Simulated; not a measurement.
# hcp Zr (0 0 1) on wurtzite ZnO (1 0 0) (film strained to the substrate, started from cuts of the bulks and a machine-learned relaxation)

A periodic stack without vacuum, hcp Zr (0 0 1) on wurtzite ZnO (1 0 0) (film strained to the substrate, started from cuts of the bulks and a machine-learned relaxation): substrate slab Zn10O10, film Zr8, surface cells [[0, 1], [-1, 0]] and [[-1, 1], [-1, -1]], film strained by -5.4 and +1.5 %, outermost planes OZn/OZn and Zr/Zr as cut, which need not be the usual terminations and can put a slab off its formula.

The start was prepared with a machine-learned potential, and the result is one local minimum, with the in-plane cell held and forces under 0.04 eV/Å; the film can end far from its bulk form.

Method: PBE (plane waves to 420 eV, PAW). Scalar-relativistic, without spin–orbit coupling; the runs are not spin-polarised; PBE gaps are too small against experiment. Its k-point mesh 6×10×1, Fermi–Dirac width 0.05 eV.

| Quantity | Result |
|---|---|
| interface area | 17.4 Å² |
| period | 25.21 Å |
| gaps between the outermost planes at the two interfaces | 1.24 and 1.55 Å |
| Zn–Zr contacts across the interfaces within 1.22 times the sum of covalent radii | 7, mean 2.97 Å |
| O–Zr contacts across the interfaces within 1.22 times the sum of covalent radii | 4, mean 2.14 Å |

```xyz
28
Lattice="5.2938 0.0006 0.0504 0.0000 3.2794 -0.0275 -0.6568 0.8742 25.2007" Properties=species:S:1:pos:R:3 pbc="T T T"
Zn     2.3586     0.6087     0.9262
Zn    -0.0995     0.6348     2.9944
O      4.4484     0.6327     1.2477
O      1.8997     0.6348     2.8709
Zn     2.5433     2.2837     3.8464
Zn    -0.1079     2.2984     5.7617
O      4.5386     2.2834     3.9416
O      1.8999     2.3095     5.7642
Zn     2.5239     0.6793     6.7546
Zn    -0.1072     0.6704     8.5511
O      4.5274     0.6665     6.7471
O      1.8943     0.7178     8.6955
Zn     2.5268     2.3722     9.6457
Zn    -0.0638     2.2552    11.2631
O      4.5209     2.3169     9.5125
O      1.9009     2.4537    11.6465
Zn     2.5676     0.8570    12.6404
Zn    -0.0041    -0.0782    13.8292
O      4.5116     0.6413    12.2520
O      2.6562     1.2567    14.7901
Zr     0.8898     1.3877    16.0109
Zr     3.5222     2.9400    16.0447
Zr     4.2576     1.2991    18.8241
Zr     1.6412     3.0216    18.4132
Zr     1.5411     1.4708    21.0099
Zr     4.1731     3.0968    21.6799
Zr     4.2803     1.4786    24.6021
Zr     1.5837     3.1015    23.5710
```
